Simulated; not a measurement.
# MgSe (F-43m, No. 216; start mp-13031; another space group than a measured phase of this formula): smallest direct gap on the k points sampled by level of theory

No measured value is used here.

```json
[
 {"level (code)": "LDA", "value (eV)": "2.40"},
 {"level (code)": "PBEsol", "value (eV)": "2.52"},
 {"level (code)": "PBEsol+SOC", "value (eV)": "2.39"},
 {"level (code)": "r²SCAN", "value (eV)": "___"},
 {"level (code)": "HSE06", "value (eV)": "3.64"},
 {"level (code)": "HSE06+SOC", "value (eV)": "___"},
 {"level (code)": "r²SCAN0", "value (eV)": "4.69"}
]
```

Question: What belongs in the gaps?

Answer: 
- r²SCAN, value (eV): 3.36
- HSE06+SOC, value (eV): 3.51

Computed values are for a static lattice. Levels without +SOC have no spin–orbit coupling; where heavier elements are present it shifts gaps, mostly down, and can invert bands.  Values are at the PBEsol cell. Cutoffs and k meshes differ between the levels. The program's density-functional and Hartree–Fock values are scalar-relativistic unless marked +SOC, with PAW data made under PBE.

A start named mp-… is a Materials Project structure, which can be a computed phase never made.
